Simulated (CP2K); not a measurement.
CP2K run on Bi2Te3 (R3m, 5 atoms in the cell): self-consistent single point.

Method of the run: PBE, GPW, TZVP-MOLOPT-SR-GTH basis, GTH-PBE potentials (GTH_POTENTIALS) in CP2K.

```
Bi2Te3
1.0
   10.52558     0.00000     0.00000
    9.60512     4.30459     0.00000
    9.60512     2.05388     3.78299
Bi Te
2 3
Cartesian
 11.94285   2.55377   1.51937
 17.84149   3.81508   2.26980
  0.00000   0.00000   0.00000
  6.24452   1.33528   0.79443
 23.49129   5.02319   2.98857
```

Reference input (self-consistent single point, DFT PBE, GPW, TZVP-MOLOPT-SR-GTH basis, GTH-PBE potentials (GTH_POTENTIALS)): CUTOFF = 400 Ry; REL_CUTOFF = 50 Ry; SMEAR/METHOD = FERMI_DIRAC; ELECTRONIC_TEMPERATURE = 116.05 K; KPOINTS/SCHEME = MONKHORST-PACK 3 3 3; XC_FUNCTIONAL = PBE; Bi/BASIS_SET = TZVP-MOLOPT-SR-GTH; Bi/POTENTIAL = GTH-PBE-q5; Te/BASIS_SET = TZVP-MOLOPT-SR-GTH; Te/POTENTIAL = GTH-PBE-q6; METHOD = GPW; EPS_DEFAULT = 1e-10. This run's input differs from it in these lines:

```diff
@@ -22,3 +22,3 @@
       SCF_GUESS ATOMIC
-      EPS_SCF 1E-7
+      EPS_SCF 0.1
       MAX_SCF 100
```

The program printed (abridged):

```
 SCF WAVEFUNCTION OPTIMIZATION

  Step     Update method      Time    Convergence         Total energy    Change
     1 NoMix/Diag. 0.20E+00      -     4.71587273       -35.7227378018 -3.57E+01
     2 Broy./Diag. 0.20E+00      -     0.06262546       -35.6142279681  1.09E-01
  *** SCF run converged in     2 steps ***

  Overlap energy of the core charge distribution:               0.00000000013112
  Self energy of the core charge distribution:                -76.29838004456829
  Core Hamiltonian energy:                                     15.45399656525876
  Hartree energy:                                              33.34222920266528
  Exchange-correlation energy:                                 -8.11207369161260
  Electronic entropic energy:                                  -0.00000000000005
  Fermi energy:                                                 0.16852180122302

  Total energy:                                               -35.61422796812574
  Total energy (extrapolated to T->0):                        -35.61422796812571

                     Mulliken Population Analysis

   [... lines left out ...]

 STRESS| Analytical stress tensor [bar]
 STRESS|                        x                   y                   z
 STRESS|      x        6.27533537795E+03  -4.75581147888E+03  -2.82943804899E+03
 STRESS|      y       -4.75581147888E+03   2.74979834535E+04  -6.05378172748E+02
 STRESS|      z       -2.82943804899E+03  -6.05378172748E+02   2.81550347014E+04
 STRESS| 1/3 Trace                                             2.06427845110E+04
```

The run met its loose threshold of 0.1 after 2 iterations and is far from self-consistent, so the changes below are errors of the early stop. The final energy that CP2K reports after the loop is -35.57244 hartree, not the total energy printed above. Against the reference run this final energy rises by 119 meV/atom, the pressure goes from 2.18 to 2.06 GPa, the largest force goes from 0.358 to 0.189 eV/Å and the gap on the mesh goes from 0.305 to 0.482 eV.

The starting cell has typed, rounded lattice constants, without a prior relaxation at this level. Its lattice was rescaled by up to half a per cent. One atom was moved a little off its site on purpose. Spin-orbit coupling is off. Values carry the incompleteness of an atom-centred basis.
